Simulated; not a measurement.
We look at the energy of the reaction between neutral defects in AlN (wurtzite, P6₃mc). Reaction: cell B + 1/2 N2 (gas) → cell A. The sign is products less reactants.

Cell A: a supercell of 72 sites of AlN (wurtzite, P6₃mc) with Ge off the lattice sites (3 N at 2.07 Å and 6 Al at 2.27–2.44 Å); spin state with PBE: run without spin, k-point mesh 3×3×2.
```yaml
crystal:
  lattice:
    - [9.39063, 0.00000, 0.00000]
    - [-4.69532, 8.13253, 0.00000]
    - [0.00000, 0.00000, 10.03608]
  atoms:
    - { symbol: Al, position: [0.22116, 0.10898, 0.25101] }
    - { symbol: Al, position: [0.10818, 0.22076, 0.49432] }
    - { symbol: N, position: [0.22167, 0.11000, 0.43919] }
    - { symbol: N, position: [0.10691, 0.22012, 0.19874] }
    - { symbol: Al, position: [0.22051, 0.10768, 0.73632] }
    - { symbol: Al, position: [0.09583, 0.21458, 0.01491] }
    - { symbol: N, position: [0.20800, 0.08266, 0.93105] }
    - { symbol: N, position: [0.10301, 0.21817, 0.68047] }
    - { symbol: Al, position: [0.22116, 0.44551, 0.25101] }
    - { symbol: Al, position: [0.11005, 0.55662, 0.49624] }
    - { symbol: N, position: [0.22167, 0.44500, 0.43919] }
    - { symbol: N, position: [0.11041, 0.55625, 0.19083] }
    - { symbol: Al, position: [0.22051, 0.44616, 0.73632] }
    - { symbol: Al, position: [0.10583, 0.56084, 0.00092] }
    - { symbol: N, position: [0.20800, 0.45867, 0.93105] }
    - { symbol: N, position: [0.10902, 0.55765, 0.68385] }
    - { symbol: Al, position: [0.22331, 0.77832, 0.24955] }
    - { symbol: Al, position: [0.11005, 0.88676, 0.49624] }
    - { symbol: N, position: [0.22397, 0.77865, 0.43810] }
    - { symbol: N, position: [0.11041, 0.88750, 0.19083] }
    - { symbol: Al, position: [0.22095, 0.77714, 0.74795] }
    - { symbol: Al, position: [0.10583, 0.87832, 0.00092] }
    - { symbol: N, position: [0.22237, 0.77785, 0.93957] }
    - { symbol: N, position: [0.10902, 0.88470, 0.68385] }
    - { symbol: Al, position: [0.55821, 0.10846, 0.25243] }
    - { symbol: Al, position: [0.44591, 0.22076, 0.49432] }
    - { symbol: N, position: [0.55746, 0.10920, 0.43971] }
    - { symbol: N, position: [0.44654, 0.22012, 0.19874] }
    - { symbol: Al, position: [0.55545, 0.11122, 0.74838] }
    - { symbol: Al, position: [0.45209, 0.21458, 0.01491] }
    - { symbol: N, position: [0.55692, 0.10975, 0.94058] }
    - { symbol: N, position: [0.44849, 0.21817, 0.68047] }
    - { symbol: Al, position: [0.55769, 0.44551, 0.25101] }
    - { symbol: Al, position: [0.44591, 0.55849, 0.49432] }
    - { symbol: N, position: [0.55666, 0.44500, 0.43919] }
    - { symbol: N, position: [0.44654, 0.55975, 0.19874] }
    - { symbol: Al, position: [0.55899, 0.44616, 0.73632] }
    - { symbol: Al, position: [0.45209, 0.57084, 0.01491] }
    - { symbol: N, position: [0.58400, 0.45867, 0.93105] }
    - { symbol: N, position: [0.44849, 0.56366, 0.68047] }
    - { symbol: Al, position: [0.55821, 0.78308, 0.25243] }
    - { symbol: Al, position: [0.44456, 0.88895, 0.50130] }
    - { symbol: N, position: [0.55746, 0.78159, 0.43971] }
    - { symbol: N, position: [0.44450, 0.88891, 0.18882] }
    - { symbol: Al, position: [0.55545, 0.77757, 0.74838] }
    - { symbol: Al, position: [0.44348, 0.88841, 0.99827] }
    - { symbol: N, position: [0.55692, 0.78051, 0.94058] }
    - { symbol: N, position: [0.44416, 0.88875, 0.69159] }
    - { symbol: Al, position: [0.88358, 0.10846, 0.25243] }
    - { symbol: Al, position: [0.77772, 0.22210, 0.50130] }
    - { symbol: N, position: [0.88508, 0.10920, 0.43971] }
    - { symbol: N, position: [0.77775, 0.22217, 0.18882] }
    - { symbol: Al, position: [0.88910, 0.11122, 0.74838] }
    - { symbol: Al, position: [0.77826, 0.22319, 0.99827] }
    - { symbol: N, position: [0.88616, 0.10975, 0.94058] }
    - { symbol: N, position: [0.77792, 0.22250, 0.69159] }
    - { symbol: Al, position: [0.88835, 0.44336, 0.24955] }
    - { symbol: Al, position: [0.77991, 0.55662, 0.49624] }
    - { symbol: N, position: [0.88801, 0.44270, 0.43810] }
    - { symbol: N, position: [0.77917, 0.55625, 0.19083] }
    - { symbol: Al, position: [0.88953, 0.44572, 0.74795] }
    - { symbol: Al, position: [0.78834, 0.56084, 0.00092] }
    - { symbol: N, position: [0.88881, 0.44429, 0.93957] }
    - { symbol: N, position: [0.78197, 0.55765, 0.68385] }
    - { symbol: Al, position: [0.88835, 0.77832, 0.24955] }
    - { symbol: Al, position: [0.77772, 0.88895, 0.50130] }
    - { symbol: N, position: [0.88801, 0.77865, 0.43810] }
    - { symbol: N, position: [0.77775, 0.88891, 0.18882] }
    - { symbol: Al, position: [0.88953, 0.77714, 0.74795] }
    - { symbol: Al, position: [0.77826, 0.88841, 0.99827] }
    - { symbol: N, position: [0.88881, 0.77785, 0.93957] }
    - { symbol: N, position: [0.77792, 0.88875, 0.69159] }
    - { symbol: Ge, position: [0.33333, 0.33333, 0.89695] }
```

Cell B: a supercell of 72 sites of AlN (wurtzite, P6₃mc) with Ge on a N site (4 Al at 2.26 Å); an odd number of electrons; spin state with PBE: net moment 0.9 μB a cell, k-point mesh 3×3×2.
```xyz
72
Lattice="9.3906 0.0000 0.0000 -4.6953 8.1325 0.0000 0.0000 0.0000 10.0361" Properties=species:S:1:pos:R:3 pbc="T T T"
Al     1.5861     0.9125     2.4983
Al     0.0060     1.8107     5.0129
N      1.5461     0.8560     4.4239
N      0.0033     1.8091     1.9365
Al     1.5280     0.8796     7.5594
Al    -0.0091     1.8020    10.0604
N      1.5274     0.8846     9.4391
N     -0.0019     1.8062     6.9274
Al     0.0182     3.6282     2.4983
Al    -1.5651     4.5246     5.0202
N     -0.0507     3.6218     4.4239
N     -1.5651     4.5191     1.9268
Al    -0.0393     3.5943     7.5594
Al    -1.5651     4.5179    10.0623
N     -0.0353     3.5913     9.4391
N     -1.5651     4.5247     6.9299
Al    -1.5651     6.3253     2.5086
Al    -3.1246     7.2257     5.0202
N     -1.5651     6.3253     4.4318
N     -3.1293     7.2284     1.9268
Al    -1.5651     6.3253     7.5433
Al    -3.1303     7.2290    10.0623
N     -1.5651     6.3253     9.4524
N     -3.1244     7.2256     6.9299
Al     4.6743     0.9125     2.4983
Al     3.1302     1.5401     5.1750
N      4.7143     0.8560     4.4239
N      3.1302     1.7335     1.7634
Al     4.7324     0.8796     7.5594
Al     3.1302     1.7569     9.9219
N      4.7330     0.8846     9.4391
N      3.1302     1.7372     7.0499
Al     3.1302     3.6145     2.0181
Al     1.3337     4.6517     5.1750
Ge     3.1302     3.6145     4.2834
N      1.5013     4.5549     1.7634
Al     3.1302     3.6145     7.4464
Al     1.5215     4.5432     9.9219
N      3.1302     3.6145     9.4277
N      1.5044     4.5531     7.0499
Al     1.5623     6.3026     2.4983
Al    -0.0056     7.2257     5.0202
N      1.5333     6.3656     4.4239
N     -0.0009     7.2284     1.9268
Al     1.5629     6.3694     7.5594
Al     0.0001     7.2290    10.0623
N      1.5675     6.3674     9.4391
N     -0.0058     7.2256     6.9299
Al     7.8255     0.9036     2.5309
Al     6.2545     1.8107     5.0129
N      7.8255     0.9036     4.4361
N      6.2571     1.8091     1.9365
Al     7.8255     0.9036     7.5297
Al     6.2695     1.8020    10.0604
N      7.8255     0.9036     9.4497
N      6.2623     1.8062     6.9274
Al     6.2422     3.6282     2.4983
Al     4.9267     4.6517     5.1750
N      6.3112     3.6218     4.4239
N      4.7591     4.5549     1.7634
Al     6.2997     3.5943     7.5594
Al     4.7389     4.5432     9.9219
N      6.2957     3.5913     9.4391
N      4.7560     4.5531     7.0499
Al     4.6981     6.3026     2.4983
Al     3.1302     7.2220     5.0129
N      4.7271     6.3656     4.4239
N      3.1302     7.2251     1.9365
Al     4.6975     6.3694     7.5594
Al     3.1302     7.2394    10.0604
N      4.6929     6.3674     9.4391
N      3.1302     7.2311     6.9274
```

Reference: an isolated N2 molecule (singlet) in a box of 11 × 11 × 13 Å.

All numbers come from an electronic-structure code, plane waves with PAW, the program's default PAW set, cutoff 420 eV, 500 eV for r2SCAN. The structures are at rest with PBE, within the held lattices; other levels are single points on them. HSE06 runs on coarser k-point meshes, mended by the PBE difference between the two meshes. Some cells are metallic or hold partly filled levels, where a hybrid on a coarse mesh is less sure. Neutral cells; Fermi-Dirac smearing of at most 0.05 eV in the solids, energies taken to zero width. The lattices are those relaxed with PBE, so at other levels the solids can be strained, which adds to the spread. Larger cells are relaxed from a start prepared with the learned potential CHGNet, on a coarser mesh till forces fall under 0.03 eV/Å, which some starts already meet. A dispersion term (D3(BJ), or D4 for r2SCAN) was computed beside these levels and is taken off wherever the name lacks it. No zero-point or thermal terms. No structure search was made; lower ones may exist. Spin states are those reached from the starting moments, not proven ground states. Values are for these cell sizes. Cell A has symmetry P3m1 within 0.02 Å and got no random move, so less symmetric positions, which may lie lower, weren't tried.

Estimate the value that r2SCAN returns for this input.

3.05 eV, for cell B + 1/2 N2 (gas) → cell A.

List the value at the remaining levels and say how far they part.


```json
[
 {"Method": "HSE06", "value (eV)": "3.10", "less r2SCAN": "0.05"}
]
```

The levels shown span 0.05 eV, from r2SCAN (3.05) to HSE06 (3.10).
